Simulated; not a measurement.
An armchair WSe2 nanoribbon, N = 10, bare edges, stretched and compressed along its axis from its relaxed period of 5.723 Å, atoms relaxed at each length.

Level of theory: PBE (plane waves to 420 eV, PAW). Mesh 1×1×6, on which the gaps are read. No spin polarisation, so a magnetic state wasn't tested. Periodic along z alone, with about 11 Å of vacuum beside it. A hypothetical model, cut from the flat sheet. It keeps the symmetry and period of its start, so it need not be a minimum against all distortions. Values not marked SOC lack spin–orbit coupling. Buckling under compression is shut out by symmetry and the short period. Energies are free energies at a Fermi–Dirac width of 0.02 eV, from the unstrained cell. At +6.0 % the atoms went over to another arrangement, lower in energy than the unstrained ribbon, so that row doesn't continue the elastic curve of the others, and the unstrained ribbon is only metastable.

| strain (%) | energy (meV a period) | axial force (nN) | PBE gap (eV) |
|---|---|---|---|
| -3.0 | +258 | -4.91 | 0.34 |
| -1.5 | +63 | -2.39 | 0.38 |
| 0.0 | 0 | 0.00 | 0.42 |
| +1.5 | ? | ? | ? |
| +3.0 | +238 | +4.31 | 0.47 |
| +6.0 (rearranged) | -285 | +2.12 | 0.33 |

What belongs in the gaps?


- +1.5, energy (meV a period): +61
- +1.5, axial force (nN): +2.25
- +1.5, PBE gap (eV): 0.45
